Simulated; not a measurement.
The starting structures come from a database of crystals and need not be the phases stable at ambient conditions.

 Where the default PAW files enter, the runs use the earlier of the program's two default sets.

## Evanescent states of Ba3V2O8 (R-3m, not sure to be the ambient phase, 13 atoms a cell, 16.1 Å³ an atom, -4 GPa at this level) along the normal of (001)

All values below come from PBEsol (plane waves, PAW).

No gap correction and no spin-orbit coupling.

Energies count from the valence-band top; κ is the least over a 6×6 mesh across the current.

```tsv
E (eV)	κ (1/Å)	where
0.09	0.184	Γ
0.27	0.298	Γ
0.45	0.365	Γ
0.63	0.406	off Γ
0.81	0.435	off Γ
0.99	(withheld)	Γ
1.17	(withheld)	Γ
1.35	0.472	Γ
1.53	(withheld)	Γ
1.71	(withheld)	Γ
1.89	(withheld)	Γ
2.07	(withheld)	Γ
2.25	(withheld)	Γ
2.43	(withheld)	Γ
2.61	(withheld)	off Γ
2.79	0.472	off Γ
2.97	0.447	off Γ
3.15	0.412	off Γ
3.33	0.350	off Γ
3.51	0.258	off Γ
```

### Question
Fill in the missing entries.

### Answer

- 0.99, κ (1/Å): 0.450
- 1.17, κ (1/Å): 0.462
- 1.53, κ (1/Å): 0.480
- 1.71, κ (1/Å): 0.486
- 1.89, κ (1/Å): 0.490
- 2.07, κ (1/Å): 0.493
- 2.25, κ (1/Å): 0.495
- 2.43, κ (1/Å): 0.494
- 2.61, κ (1/Å): 0.491
